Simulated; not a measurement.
Unnamed-code run on NiAuO₂ (R-3m, 4 atoms in the cell): self-consistent single point.

Computed with PBEsol, PAW files made with PBE (plane waves; the unnamed code).

```xyz
4
Lattice="1.5130 0.8735 6.1820 -1.5130 0.8735 6.1820 0.0000 -1.7471 6.1820" Properties=species:S:1:pos:R:3 pbc="T T T"
Ni     0.0000     0.0000     9.2730
Au     0.0000     0.0000     0.0000
O      0.0000     0.0000    16.4627
O      0.0000     0.0000     2.0833
```
Moments meant for the start (each program seeds them in its own way; μB, in the order of the atoms Ni Au O O): 2.0 0.0 0.0 0.0.

Reference input (self-consistent single point, DFT, LDA (PW92), plane waves, PAW files made with PBE): kpoints.mp_grid.grid = 8 8 8; hamiltonian.xc = lda; hamiltonian.pseudopotentials = {kind: paw} (an earlier, softer set of the program's PAW files); magnetization.spin_polarized = true; scf.occupations.method = gaussian; scf.occupations.width = 0.136 eV. This run's input differs from it in these lines:

Unnamed-code input:
```diff
@@ -13,3 +13,3 @@
 hamiltonian:
-  xc: lda
+  xc: pbesol
   pseudopotentials: { paw: { folder: ./paw }, kind: paw }
```

Output (repeated stretches shortened):

```
SCF iter   1: F=—  HF=-19941.602724 eV  |F-HF|=—  |Δ(HF+E_count)|=         —  Δρ=3.62e-1 (↑1.41e-1 ↓3.62e-1)  dr2=1.91e2  dr2_m=8.08e0  M=0.019 μB ∫|m|=0.110 μB  β_m=0.30  ethr=3.10e-3  ⟨swp⟩=5.2  Hψ=14930  notcnv=0
Mixer restart at iter 1: flushing history
all-band conjugate gradients solve this SCF's bands
preconditioner: auto → Kerker (q_TF=auto, 2.728 Å⁻¹)
spin=Collinear: Kerker preconditioning applied to the charge; magnetization (m = ρ↑ − ρ↓) channel mixes plain (no charge-response kernel on spin).
   [... lines left out ...]
SCF iter  14: F=—  HF=-19932.543218 eV  |F-HF|=—  |Δ(HF+E_count)|=   8.47e-9  Δρ=4.05e-6 (↑2.37e-6 ↓4.05e-6)  dr2=1.75e-8  dr2_m=7.15e-10  M=0.927 μB ∫|m|=1.033 μB  β_m=0.91  ethr=4.40e-10  ⟨swp⟩=2.0  Hψ=4597  notcnv=0  defer=168
SCF iter  15: F=-19932.543218 eV  HF=-19932.543218 eV  |F-HF|=7.97e-10  |Δ(HF+E_count)|=   6.17e-9  Δρ=8.30e-7 (↑8.22e-7 ↓8.30e-7)  dr2=1.31e-9  dr2_m=3.63e-11  M=0.927 μB ∫|m|=1.033 μB  ethr=3.57e-11  ⟨swp⟩=8.2  Hψ=16652  notcnv=0
SCF 1 converged in 15 iterations: F = -19932.543218 eV  dr2 = 1.31e-9
Magnetization: 0.9272 μB (24.9636 up, 24.0364 down)
Absolute magnetization: 1.0314 μB (∫|ρ↑−ρ↓|, with the PAW one-centre terms)
Spin contamination: 0.0607 ħ² per cell (⟨S²⟩ above its minimum at these occupations)
Per-site moments (μB) at R_I (Å): [(0.7904850230809457, 0.8319629801548564), (-0.0353009990547735, 0.8593590925903501), (0.06909011051381725, 0.8319629801548564), (0.06909011051381744, 0.8319629801548567)]
Free energy (F): -19932.543218 eV
Internal energy: -19932.521835 eV  (E = F + TS)
E sigma→0 (E₀):  -19932.532526 eV
Entropy (-TS):   -0.021383 eV (-5.346 meV/atom)
Fermi energy:    12.369249 eV
--- Forces (eV/Å), atoms counted from 1 ---
  atom   1  Ni     0.00000000     0.00000000     0.00000000
   [... lines left out ...]
  atom   4  O     -0.00000000    -0.00000000     0.41433113
--- Stress (GPa, compression-positive) ---
      -13.773953      -0.000000      -0.000000
       -0.000000     -13.773953       0.000000
       -0.000000      -0.000000     -17.568395
  P = ⅓ Tr σ = -15.0388 GPa (-150.388 kbar)
  The stress holds the Pulay correction. Without it, at fixed plane waves, as pw.x and ABINIT print it: P = -15.3936 GPa
```

The run converged in 15 iterations. Against the reference run the pressure goes from -20.96 to -15.04 GPa, the largest force goes from 0.604 to 0.414 eV/Å and the size of the net moment goes from 0.17 to 0.23 μB/atom.

The starting cell comes from a database of computed structures (which also holds hypothetical and non-ambient phases and stackings), without a prior relaxation at this level. Its lattice was rescaled by a random factor within 2.5 % of one. With one magnetic atom in the cell only a parallel order is possible. With a pressure of about -15 GPa the cell is away from its equilibrium volume at this level. The unnamed code's pressure includes its estimate of the finite-basis (Pulay) stress.
